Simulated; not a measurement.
Cell and atoms of amorphous silicon nitride (Si45N60):

```
CELL_PARAMETERS angstrom
     10.53046     0.00000     0.00000
      0.00000    10.53046     0.00000
      0.00000     0.00000    10.53046
ATOMIC_POSITIONS crystal
  Si 0.51868 0.74085 0.77131
  Si 0.10115 0.68568 0.42457
  Si 0.35177 0.77222 0.40803
  Si 0.34565 0.07397 0.42303
  Si 0.55730 0.93826 0.50610
  Si 0.21794 0.38101 0.87652
  Si 0.02569 0.76456 0.05783
  Si 0.36637 0.94472 0.90767
  Si 0.92777 0.49096 0.99045
  Si 0.51972 0.56229 0.23590
  Si 0.96971 0.74535 0.77497
  Si 0.18699 0.60274 0.90405
  Si 0.54130 0.29303 0.30147
  Si 0.91244 0.53099 0.49061
  Si 0.45599 0.32978 0.05092
  Si 0.11287 0.19564 0.33931
  Si 0.96297 0.04222 0.07091
  Si 0.01685 0.28973 0.16190
  Si 0.68403 0.34754 0.86343
  Si 0.95556 0.99661 0.61067
  Si 0.17915 0.79554 0.67218
  Si 0.90725 0.27159 0.41470
  Si 0.81232 0.07843 0.83814
  Si 0.23041 0.15339 0.00914
  Si 0.45828 0.05918 0.15817
  Si 0.70491 0.94566 0.23450
  Si 0.31808 0.07646 0.72423
  Si 0.68791 0.36139 0.56243
  Si 0.27563 0.68830 0.17082
  Si 0.74859 0.07323 0.52415
  Si 0.53431 0.78331 0.06069
  Si 0.17844 0.45697 0.35266
  Si 0.77553 0.80241 0.89726
  Si 0.90205 0.83061 0.38897
  Si 0.78465 0.41939 0.23166
  Si 0.44160 0.48921 0.48187
  Si 0.58661 0.98277 0.74275
  Si 0.15379 0.91930 0.26422
  Si 0.70041 0.18200 0.08603
  Si 0.09325 0.02484 0.80775
  Si 0.15177 0.22015 0.61095
  Si 0.47425 0.47604 0.79017
  Si 0.23471 0.46269 0.59693
  Si 0.74770 0.55823 0.74482
  Si 0.78044 0.68282 0.15488
  N  0.20304 0.06188 0.33605
  N  0.12065 0.67275 0.76908
  N  0.83253 0.07557 0.67885
  N  0.46569 0.40705 0.20343
  N  0.45829 0.63028 0.38812
  N  0.74470 0.20691 0.92408
  N  0.53282 0.17944 0.07698
  N  0.06088 0.83371 0.35937
  N  0.29937 0.41209 0.45112
  N  0.77348 0.23436 0.49519
  N  0.70531 0.94736 0.85353
  N  0.79348 0.49144 0.59701
  N  0.88048 0.42806 0.36643
  N  0.45274 0.04841 0.80937
  N  0.79748 0.81084 0.25939
  N  0.18289 0.70679 0.03269
  N  0.60148 0.06318 0.60233
  N  0.06180 0.25536 0.48287
  N  0.29000 0.82568 0.25866
  N  0.14852 0.33633 0.25049
  N  0.95728 0.18774 0.28172
  N  0.80327 0.46943 0.87680
  N  0.08554 0.47122 0.93662
  N  0.92691 0.63176 0.09818
  N  0.95940 0.04362 0.90308
  N  0.32691 0.02151 0.05328
  N  0.55445 0.92235 0.15541
  N  0.21191 0.13198 0.84862
  N  0.69044 0.55736 0.21588
  N  0.93158 0.68644 0.46385
  N  0.07793 0.08820 0.66134
  N  0.02419 0.86233 0.67540
  N  0.05272 0.91503 0.12755
  N  0.81128 0.70845 0.75684
  N  0.69384 0.28306 0.22417
  N  0.09143 0.51683 0.49914
  N  0.30051 0.29899 0.00067
  N  0.45868 0.80816 0.91125
  N  0.54641 0.84137 0.65480
  N  0.18600 0.34935 0.70927
  N  0.39397 0.50874 0.64109
  N  0.94050 0.80257 0.92447
  N  0.44202 0.66303 0.13029
  N  0.07974 0.16614 0.07544
  N  0.24468 0.91669 0.77794
  N  0.88001 0.97244 0.47199
  N  0.89504 0.38137 0.10797
  N  0.65988 0.98898 0.38890
  N  0.40691 0.92210 0.45397
  N  0.31916 0.51479 0.87041
  N  0.30453 0.14270 0.57450
  N  0.56669 0.38408 0.44547
  N  0.62105 0.36298 0.71224
  N  0.58669 0.60134 0.78056
  N  0.69109 0.74196 0.02655
  N  0.53750 0.39475 0.92789
  N  0.18690 0.60591 0.28916
  N  0.23364 0.74192 0.52646
  N  0.44483 0.14866 0.30875
  N  0.79441 0.04677 0.12467
```

Methods: PBE, scalar-relativistic without spin-orbit coupling; r2SCAN, scalar-relativistic without spin-orbit coupling. Neutral PBE cell, which sets geometry, pressure and energy: sampling: a 2×2×2 Γ-centred mesh; Fermi-Dirac width 0.02 eV; no spin polarisation.

It comes from a melt-quench run on a machine-learned potential (CHGNet), relaxed afterwards by DFT. N atoms were pushed apart during the dynamics, to hinder bonds among them. The hot cell started wider than the set density and was brought back towards it in steps. It is the lowest in DFT energy of 2 quenches. It is a model cell: composition and starting density were chosen by hand, and all elements were melted together. No dispersion term was used. Cooling ran many orders faster than in experiment, which tends to leave more defects and strain. A cell of this size samples the disorder only roughly. The volume was free in the relaxation, at fixed shape.

Problem. Give the pressure, the energy against reference phases and the spacing of the highest filled and lowest empty levels.

Solution. 
| Property | Value |
|---|---|
| Pressure on a 2×2×2 Γ-centred mesh | 0.12 GPa |
| Largest force and stress component on that mesh (the relaxation ran on the zone centre alone) | 0.10 eV/Å and 5.4 GPa |
| Energy relative to beta Si3N4 (lowest mix at this level among the phases computed, not always the ambient ones) | 0.343 eV/atom |
| Gap between localised states on a 2×2×2 Γ-centred mesh (PBE) | 1.87 eV |
| Gap between localised states at the zone centre (PBE) | 1.90 eV |
| Gap between localised states at the zone centre (r2SCAN) | 2.25 eV |
| Distance between the nearest levels spread over more than a fifth of the atoms or a third of the atoms of their main element (six at least) (PBE, zone centre) | 2.99 eV |

Problem. At PBE and the zone centre, how localised are the states just below and above the Fermi level (participation number: the atoms over which a state spreads)?

Solution. The highest filled state is spread over 6.3 atoms' worth, largest on N48, with weights by element (charge in smoothed Voronoi cells) N 0.90, Si 0.10. The lowest empty state is spread over 6.9 atoms' worth, largest on Si1, with weights by element (charge in smoothed Voronoi cells) Si 0.55, N 0.45.

At PBE the levels at both edges of the gap are localised (band-tail or defect states), and the nearest spread-out levels lie 3.0 eV apart at the zone centre.

Bonds are counted up to Si-Si 2.60 Å, Si-N 2.14 Å, N-N 1.70 Å. Two cations that share two anions don't count as bonded, nor two that share one unless they lie closer than Si-Si 2.38 Å.

Added carriers, by PBE, scalar-relativistic without spin-orbit coupling on the zone centre alone. Charged cells keep the cell fixed and stand in a uniform background, with no image correction, at a width of 0.01 eV; where the count is odd the moment is locked at 1 μB, unless the neutral cell bore moments. Each starts from the undistorted neutral geometry alone. PBE's self-interaction favours spread-out carriers, so it can miss traps that a hybrid finds.

Problem. What happens at PBE when the cell takes an extra electron and the atoms relax?

Solution. Relaxation lowers the charged cell by 1.03 eV. The largest moves are Si1 0.38 Å, N90 0.10 Å, Si21 0.10 Å, N73 0.09 Å. The level that holds the added charge spreads over 7.1 atoms' worth, most on Si1 (weight 0.33): a partly localised carrier. No bond crosses its cut-off with a change of over 0.15 Å. Made neutral again at that geometry, the cell lies +0.71 eV from the neutral start (a closed shell was imposed there, with levels 0.34 eV apart, so this is an upper bound).

Problem. What happens at PBE when the cell takes a hole and the atoms relax?

Solution. Relaxation lowers the charged cell by 0.22 eV. The largest moves are N76 0.18 Å, Si30 0.10 Å, Si23 0.09 Å, N96 0.08 Å. The level that was emptied spreads over 4.6 atoms' worth, most on N48 (weight 0.43): a localised (trapped) carrier, which neighbours of that atom can share. No bond crosses its cut-off with a change of over 0.15 Å. Made neutral again at that geometry, the cell lies +0.52 eV from the neutral start.
